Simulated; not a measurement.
**Response to strain in ZnSiP2**

Take ZnSiP₂ in the chalcopyrite structure (space group I-42d, No. 122; a = 5.419 Å, c = 10.539 Å) as the base. Axes: x, y, z lie along a, b, c of the conventional cell.

Strains are applied to the cell and any free atomic positions relax; under stress the whole cell relaxes.

Levels (PAW): PBE (420 eV, scalar-relativistic without spin-orbit coupling); r2SCAN (500 eV, no spin-orbit coupling); HSE06 (420 eV, no SOC); PBE+SOC (420 eV, spin-orbit coupling included).

Band gaps by level, all at the geometries relaxed with PBE:

| case | PBE | r2SCAN | HSE06 | PBE+SOC |
|---|---|---|---|---|
| base | 1.36 eV | 1.60 eV | 2.03 eV | 1.35 eV |
| uniaxial strain ε_xx = −0.64 % | 1.36 eV | 1.61 eV | (withheld) | 1.36 eV |
| uniaxial stress, 8 GPa tension along z | 1.24 eV | 1.47 eV | (withheld) | 1.22 eV |

**Question.** Complete the table.

**Answer.** 
- uniaxial strain ε_xx = −0.64 %, HSE06: 2.04 eV
- uniaxial stress, 8 GPa tension along z, HSE06: 1.90 eV

Single points use the geometry relaxed with PBE. HSE06 gaps are upper bounds (no full band path). Differences between runs with and without spin-orbit coupling are approximate. Beyond what the load breaks, stability against distortions was not tested.
